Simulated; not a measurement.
Input:

End structure of Ag on the (111) surface of silicon (2x2 Si adatom at T4; a constructed slab, bottom: 4 H on 4 bottom sites), one in a cell of 52 Å², started at the site 'bridge Si-Si (span 4.5 Å)':

```
CELL_PARAMETERS angstrom
      7.73575     0.00000     0.00000
     -3.86787     6.69935     0.00000
      0.00000     0.00000    32.50000
ATOMIC_POSITIONS crystal
  Si 0.00000 0.00000 0.34132
  Si 0.50000 0.00000 0.34132
  Si 0.00000 0.50000 0.34132
  Si 0.50000 0.50000 0.34132
  Si 0.16667 0.33333 0.36561
  Si 0.66667 0.33333 0.36561
  Si 0.16667 0.83333 0.36561
  Si 0.66667 0.83333 0.36561
  Si 0.16722 0.33278 0.43868
  Si 0.66557 0.33278 0.43868
  Si 0.16722 0.83443 0.43868
  Si 0.66667 0.83333 0.43721
  Si 0.33333 0.16667 0.46410
  Si 0.83159 0.16318 0.46205
  Si 0.33682 0.66841 0.46205
  Si 0.83159 0.66841 0.46205
  Si 0.32867 0.16433 0.53752
  Si 0.82975 0.15838 0.53489
  Si 0.34622 0.67311 0.53480
  Si 0.82975 0.67136 0.53489
  Si 0.99659 0.99829 0.56399
  Si 0.50042 0.00383 0.56175
  Si 0.00363 0.50181 0.54907
  Si 0.50042 0.49659 0.56175
  Si 0.98503 0.99251 0.63920
  Si 0.50481 0.99732 0.63553
  Si 0.00429 0.50215 0.61987
  Si 0.50481 0.50748 0.63553
  Si 0.15737 0.34385 0.65474
  Si 0.69319 0.34659 0.65388
  Si 0.15737 0.81352 0.65474
  Si 0.65427 0.82714 0.66541
  H  0.00112 0.00056 0.29505
  H  0.49944 0.00056 0.29505
  H  0.00000 0.50000 0.29505
  H  0.49944 0.49888 0.29505
  Si 0.00586 0.50293 0.70039
  Ag 0.38069 0.69034 0.71729
```

Slab: 38 atoms, 12.9 Å thick at the start with caps and adatoms under the adsorbate (thin: gaps and levels are the slab's own); k 3x3x1, smearing 0.01 eV, dipole-corrected; 20 atoms held, the rest relaxed; start symmetry kept, larger cells not searched; spin-polarised, ending with about 1.0 μB a cell; orders that need a larger cell were not tried, no spin-orbit, no U, no dispersion correction. At the end it is bonded to 2 Si. In PBE it is, or lies within 0.03 eV of, the lowest of the starts that converged.

A negative adsorption energy means that the adsorbate is more stable on the surface than in its reference.

Question: What is the computed adsorption energy against an atom of fcc Ag (PBE)?

Answer: 0.43 eV

Question: What is the computed highest filled level below the top vacuum level (PBE)?

Answer: 4.25 eV

Question: Estimate the change of the step from the bottom to the top vacuum level, against the clean slab that PBE returns for this input.

Answer: -0.35 eV

Question: What is the computed gap of the slab on its k-mesh (PBE)?

Answer: 0.17 eV
